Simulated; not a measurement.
## GaAlAs₂ (R3m, No. 160, 4 atoms in the cell; start mp-1228891)

Method: dielectric-dependent PBEsol hybrid (PAW).

Settings: plane-wave cutoff 460 eV, 8×8×8 k mesh, Fermi–Dirac smearing 0.01 eV, exact-exchange fraction 0.086 as found, scalar-relativistic PAW data made under PBE.

Cell (relaxed with PBEsol):

```
AlGaAs2
1.0
    2.00410     1.15707     6.54416
   -2.00410     1.15707     6.54416
    0.00000    -2.31414     6.54416
Al Ga As
1 1 2
Direct
  0.99976   0.99976   0.99976
  0.50016   0.50016   0.50016
  0.12498   0.12498   0.12498
  0.62512   0.62512   0.62512
```

```json
{
  "band_gap": "1.28 eV (on the SCF k mesh) (direct)"
}
```

Note: cell and atoms aren't relaxed at this level (pressure -0.5 GPa).

Spin–orbit coupling is not included.

The computed numbers hold no vibrational or temperature effects.

A start named mp-… is a Materials Project structure, which need not be a measured phase.

The program is a code for electronic structure.
